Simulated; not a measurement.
The parent structure is K in the bcc (W type) structure (space group Im-3m, No. 229; a = 5.212 Å).

Calculations: unnamed code, PBEsol, PAW, cutoff 420 eV, no spin-orbit coupling.

One change was made to it. Results:

The mixing energy, taken against bcc K and hypothetical bcc atomic hydrogen (not H2 molecules, which are far lower in energy), is -0.35 eV/atom (to 0.01 eV only: unlike meshes or grids); the volume per atom drops by 38.31 Å³ (70.80 Å³ → 32.49 Å³); the band gap stays zero.

Name the change that was made.
A) x(H) = 0.5, 4 atoms, Imma
B) x(H) = 0.75, 4 atoms, Fm-3m
C) x(H) = 0.333, 3 atoms, I4/mmm

C, x(H) = 0.333, 3 atoms, I4/mmm. For comparison, the mixing energy in the other runs: x(H) = 0.75, 4 atoms, Fm-3m gives +0.09 eV/atom; x(H) = 0.5, 4 atoms, Imma gives -0.62 eV/atom.

These are small ordered cells, not random alloys; other orderings at the same x differ. Each relaxation kept at least the symmetry of its starting cell (the Imma cell rose to I4_1/amd); stability was not tested. No spin polarisation for K2H (odd electron count).
